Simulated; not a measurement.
## 2 layers of InS, started at antiparallel, shifted by (2/3,1/3) (facing atoms over hollows or bridges; InS a predicted or substrate-bound sheet, here free)

Levels used, each named beside its values: PBE+D3(BJ) (plane waves to 420 eV, PAW); PBE+D3(BJ) with spin-orbit coupling (plane waves to 420 eV, PAW); HSE06 (plane waves to 420 eV, PAW). Geometries and values that name no level are of the first. Values not marked SOC have no spin–orbit coupling; PBE gaps are too small against experiment. Its k-point mesh 9×9×1, Fermi–Dirac width 0.01 eV. HSE06 ran on meshes of its own (9×9×1); its edges and gaps are taken over the mesh and over extra points off it, mostly where PBE has its edges. A dipole correction is on.

* **gap between facing atomic planes**: 2.86 Å
* **step of the vacuum level across the stack (top less bottom)**: 0.00 eV
* **interaction energy of the frozen layers**: -18.2 meV/Å²
* **interaction energy without the D3 term at this geometry**: +4.1 meV/Å²
* **PBE gap over the mesh and listed points off it**: 1.36 eV, indirect (lowest direct gap 1.39 eV)
* **valence and conduction edges under the vacuum level of the lower face**: 6.09 and 4.74 eV
* **HSE06 gap at the same geometry**: 2.18 eV
* **PBE+SOC gap at the same geometry**: 1.36 eV

```xyz
8
Lattice="3.8734 0.0000 0.0000 -1.9367 3.3545 0.0000 0.0000 0.0000 31.5000" Properties=species:S:1:pos:R:3 pbc="T T T"
S      1.9367     1.1182     9.1407
In     0.0000     2.2363    10.3349
In     0.0000     2.2363    13.1323
S      1.9367     1.1182    14.3202
S      0.0000     0.0000    17.1799
In     0.0000     2.2363    18.3677
In     0.0000     2.2363    21.1651
S      0.0000     0.0000    22.3593
```
